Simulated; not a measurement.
A frame of ab initio MD of amorphous selenium (Se65) on the last leg of its preparation, 2400 fs into this leg, kinetic temperature 284 K, at a set volume. The leg lasts 2.4 ps and starts with fresh velocities, so the frame isn't in equilibrium. It is a model cell: composition and starting density were chosen by hand, and all elements were melted together.

```
Se
1.0
   12.65174     0.00000     0.00000
    0.00000    12.65174     0.00000
    0.00000     0.00000    12.65174
Se
65
Direct
  0.76433   0.42747   0.70814
  0.36118   0.08759   0.41264
  0.86428   0.92111   0.84134
  0.36847   0.05718   0.60359
  0.42484   0.93815   0.32875
  0.25097   0.46682   0.20238
  0.60762   0.17130   0.31745
  0.11388   0.93716   0.12835
  0.87708   0.25327   0.93667
  0.63370   0.79921   0.15112
  0.60378   0.92609   0.00600
  0.33180   0.87336   0.61462
  0.35464   0.34052   0.59469
  0.62570   0.65412   0.61056
  0.48320   0.69895   0.14563
  0.85057   0.60651   0.06886
  0.98394   0.56921   0.18835
  0.41742   0.23120   0.90345
  0.73409   0.36636   0.88649
  0.25846   0.62387   0.51499
  0.99367   0.79397   0.90036
  0.04046   0.46410   0.54415
  0.24783   0.86748   0.31716
  0.87064   0.50646   0.45691
  0.35333   0.51448   0.92541
  0.64169   0.58785   0.41444
  0.77589   0.99460   0.98528
  0.54554   0.56543   0.91769
  0.75571   0.04980   0.29524
  0.47308   0.53938   0.37026
  0.45509   0.34911   0.43149
  0.44849   0.05394   0.86499
  0.93933   0.11209   0.46113
  0.79192   0.32810   0.16733
  0.32403   0.82494   0.90345
  0.77485   0.27262   0.61155
  0.98521   0.32316   0.22661
  0.53302   0.25692   0.04903
  0.47208   0.41483   0.72006
  0.45691   0.59896   0.66459
  0.03523   0.35411   0.97710
  0.93870   0.61695   0.90878
  0.70548   0.89348   0.37778
  0.07335   0.09991   0.70757
  0.99006   0.87898   0.25700
  0.61503   0.90427   0.65884
  0.31504   0.98055   0.99635
  0.19428   0.18663   0.80325
  0.56552   0.52888   0.10420
  0.04115   0.09240   0.04244
  0.00128   0.13756   0.22390
  0.63879   0.07033   0.74136
  0.23071   0.68009   0.33291
  0.24825   0.30382   0.11438
  0.00591   0.93530   0.43742
  0.26269   0.58764   0.06582
  0.60993   0.18389   0.58027
  0.39301   0.19992   0.17732
  0.10085   0.16925   0.53311
  0.22049   0.84496   0.75939
  0.92644   0.65210   0.34453
  0.10101   0.62167   0.61393
  0.72166   0.32615   0.33512
  0.76185   0.88379   0.55146
  0.12444   0.36739   0.82457
```

Method: PBE-D3(BJ), scalar-relativistic without spin-orbit coupling, PAW (unnamed code default set, large-core Se) (plane waves to 420 eV). Sampling: the zone centre alone; Fermi-Dirac width 0.1 eV; no spin polarisation.

Predict the force on each atom.


| atom | Fx | Fy | Fz |
|---|---|---|---|
| Se1 | -0.22 | -0.07 | 0.44 |
| Se2 | -0.23 | 0.07 | 0.07 |
| Se3 | 0.29 | -0.54 | -0.41 |
| Se4 | 0.15 | 0.41 | 0.19 |
| Se5 | 0.41 | -0.19 | 0.05 |
| Se6 | 0.28 | -0.68 | 1.11 |
| Se7 | 0.49 | 0.18 | -0.07 |
| Se8 | 0.56 | 0.18 | -0.11 |
| Se9 | 0.00 | 0.04 | -0.37 |
| Se10 | 0.53 | 0.70 | 0.09 |
| Se11 | -0.08 | -0.07 | 0.19 |
| Se12 | 0.37 | -0.24 | -0.40 |
| Se13 | 0.19 | 0.22 | -0.53 |
| Se14 | -0.53 | -0.19 | -0.45 |
| Se15 | 0.03 | -0.49 | 0.13 |
| Se16 | -1.13 | -0.15 | -0.39 |
| Se17 | 1.10 | -0.05 | 0.42 |
| Se18 | 0.61 | 0.55 | -0.13 |
| Se19 | 0.11 | 0.23 | 0.09 |
| Se20 | 0.14 | 0.17 | -0.38 |
| Se21 | 0.11 | 0.58 | -0.04 |
| Se22 | -0.75 | -0.64 | -0.28 |
| Se23 | -0.29 | -0.54 | -0.14 |
| Se24 | 0.67 | 0.38 | 0.09 |
| Se25 | 0.23 | -0.14 | -0.52 |
| Se26 | -0.07 | 0.25 | 0.57 |
| Se27 | 0.03 | 0.12 | 0.49 |
| Se28 | -0.35 | -0.36 | 0.57 |
| Se29 | 0.04 | 0.30 | -0.07 |
| Se30 | -0.22 | -0.53 | 0.26 |
| Se31 | -0.17 | 0.35 | 0.30 |
| Se32 | -0.25 | -0.36 | 0.12 |
| Se33 | 0.09 | -0.14 | -0.01 |
| Se34 | 0.85 | 0.33 | -0.02 |
| Se35 | 0.84 | -1.10 | 0.73 |
| Se36 | 0.16 | -0.35 | -0.45 |
| Se37 | -0.95 | -0.36 | -0.46 |
| Se38 | -0.54 | -0.31 | 0.23 |
| Se39 | -0.17 | 0.01 | 0.04 |
| Se40 | 0.79 | 0.03 | -0.09 |
| Se41 | -0.77 | -0.04 | 0.98 |
| Se42 | -0.07 | 0.09 | -0.19 |
| Se43 | -0.66 | -0.54 | -0.65 |
| Se44 | -0.85 | -0.35 | -0.29 |
| Se45 | -0.84 | -0.21 | 0.09 |
| Se46 | -0.62 | -0.27 | 0.32 |
| Se47 | 0.18 | 0.54 | 0.31 |
| Se48 | 0.66 | 0.70 | 0.37 |
| Se49 | -0.44 | 0.49 | -0.40 |
| Se50 | -0.08 | -0.19 | 0.07 |
| Se51 | 0.29 | 0.36 | 0.26 |
| Se52 | 0.06 | 0.59 | -0.78 |
| Se53 | 0.14 | 0.49 | 0.39 |
| Se54 | 0.00 | -0.80 | 0.17 |
| Se55 | 0.05 | -0.11 | -0.31 |
| Se56 | -0.18 | 0.91 | -0.88 |
| Se57 | 0.36 | -0.21 | 0.89 |
| Se58 | 0.14 | 0.71 | -0.51 |
| Se59 | 0.08 | 0.30 | -0.14 |
| Se60 | -1.27 | 0.12 | -0.87 |
| Se61 | -0.24 | -0.28 | 0.42 |
| Se62 | -0.04 | 0.35 | 0.06 |
| Se63 | -0.75 | -0.27 | 0.38 |
| Se64 | 1.11 | 0.08 | 0.57 |
| Se65 | 0.66 | -0.04 | -1.11 |
(forces in eV/Å)
